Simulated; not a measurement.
# TaN: pressure series

The reference is TaN in the rock salt structure (space group Fm-3m, No. 225).

```
CELL_PARAMETERS angstrom
      0.00000     2.18780     2.18780
      2.18780     0.00000     2.18780
      2.18780     2.18780     0.00000
ATOMIC_POSITIONS crystal
  N  0.00000 0.00000 0.00000
  Ta 0.50000 0.50000 0.50000
```

Cell and atoms are relaxed at each pressure.

Calculations: PBEsol, PAW, 420 eV (spin-orbit coupling left out).

Notes on the quantities. enthalpy: H = E + PV relative to the base's energy.

```json
[
 {"case": "base", "lattice parameter a": "8.269 bohr", "enthalpy": "–"},
 {"case": "pressure −2 GPa", "lattice parameter a": "…", "enthalpy": "-0.13 eV/atom"},
 {"case": "pressure −1 GPa", "lattice parameter a": "8.276 bohr", "enthalpy": "-0.07 eV/atom"},
 {"case": "pressure 0.9 GPa", "lattice parameter a": "8.262 bohr", "enthalpy": "+0.06 eV/atom"},
 {"case": "pressure 2.1 GPa", "lattice parameter a": "8.253 bohr", "enthalpy": "+0.14 eV/atom"},
 {"case": "pressure 4.5 GPa", "lattice parameter a": "8.235 bohr", "enthalpy": "+0.29 eV/atom"},
 {"case": "pressure 9 GPa", "lattice parameter a": "8.203 bohr", "enthalpy": "+0.58 eV/atom"},
 {"case": "pressure 15 GPa", "lattice parameter a": "8.163 bohr", "enthalpy": "+0.96 eV/atom"},
 {"case": "pressure 22.5 GPa", "lattice parameter a": "8.116 bohr", "enthalpy": "+1.43 eV/atom"},
 {"case": "pressure 30 GPa", "lattice parameter a": "8.073 bohr", "enthalpy": "+1.89 eV/atom"}
]
```

Task: Some entries are withheld; estimate them.

Result: 
- pressure −2 GPa, lattice parameter a: 8.284 bohr

Load acts through the strain it causes; cell and atoms are relaxed under it. No phonon test of stability was made. Competing high-pressure phases were not computed. The final runs are not spin-polarised. This is not the structure that TaN has at room temperature and ambient pressure.
